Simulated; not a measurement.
Starting structure for the (100) surface of germanium, 1 pair of surface atoms bonded, Si on one of 2 surface atoms, H on every dangling bond (bottom of the slab: built like the top, H on every dangling bond, free).

```xyz
24
Lattice="8.1459 0.0000 0.0000 0.0000 4.0729 0.0000 0.0000 0.0000 32.0000" Properties=species:S:1:pos:R:3 pbc="T T T"
Ge     2.8249     0.0000     9.5200
Ge     5.3209     0.0000     9.5200
Ge     2.0365     2.0365    10.9600
Ge     6.1094     2.0365    10.9600
Ge     4.0729     2.0365    12.4000
Ge     0.0000     2.0365    12.4000
Ge     4.0729     0.0000    13.8400
Ge     0.0000     0.0000    13.8400
Ge     6.1094     0.0000    15.2800
Ge     2.0365     0.0000    15.2800
Ge     6.1094     2.0365    16.7200
Ge     2.0365     2.0365    16.7200
Ge     0.0000     2.0365    18.1600
Ge     4.0729     2.0365    18.1600
Ge     0.0000     0.0000    19.6000
Ge     4.0729     0.0000    19.6000
Ge     2.0365     0.0000    21.0400
Ge     6.1094     0.0000    21.0400
Si     2.8249     2.0365    22.4800
Ge     5.3209     2.0365    22.4800
H      2.3913     0.0000     8.0111
H      5.7546     0.0000     8.0111
H      2.4162     2.0365    23.9024
H      5.7546     2.0365    23.9889
```

All values below come from PBE (plane waves to 420 eV, PAW).

Slab: 24 atoms, 16.0 Å thick at the start with caps and adatoms; k 4x7x1, smearing 0.025 eV, dipole-corrected; 4 atoms held, the rest relaxed; symmetry of the start imposed; no spin, no spin-orbit, no U. Held atoms (counted from 1): 9, 10, 11, 12.

### Question
Which atoms move most when this structure relaxes, how far, and what energy is gained?

### Answer
the energy falls by 0.88 eV. In PBE it is, or lies within 0.01 eV a 1x1 cell of, the lowest of the 3 structures of its composition computed so far; subsurface sites and larger cells were not tried. Moves over a fifth of the largest (Å, atoms counted from 1):

| atom | Δx | Δy | Δz |
|---|---|---|---|
| H23 | -0.11 | 0.00 | -0.23 |
| H21 | -0.12 | 0.00 | 0.22 |
| H22 | 0.12 | 0.00 | 0.22 |
| H24 | 0.05 | 0.00 | -0.23 |
| Si19 | -0.01 | 0.00 | -0.23 |
| Ge20 | -0.03 | 0.00 | -0.19 |
| Ge1 | -0.02 | 0.00 | 0.17 |
| Ge2 | 0.02 | 0.00 | 0.17 |
| Ge16 | 0.00 | 0.00 | -0.14 |
| Ge5 | 0.00 | 0.00 | 0.13 |
| Ge17 | 0.13 | 0.00 | 0.02 |
| Ge3 | 0.12 | 0.00 | 0.00 |
| Ge4 | -0.12 | 0.00 | 0.00 |
| Ge15 | 0.01 | 0.00 | 0.12 |
| Ge18 | -0.12 | 0.00 | 0.00 |
| Ge6 | 0.00 | 0.00 | -0.11 |
| Ge7 | 0.00 | 0.00 | 0.07 |
| Ge8 | 0.00 | 0.00 | -0.07 |
| Ge13 | 0.00 | 0.00 | 0.07 |
| Ge14 | 0.00 | 0.00 | -0.07 |

Path of the relaxation:

```
step  E − E_final (eV)  largest force component (eV/Å)
----  ----------------  ------------------------------
1                0.882                           1.798
2                0.118                           0.669
3                0.007                           0.124
4                0.000                           0.020
5                0.000                           0.020
```
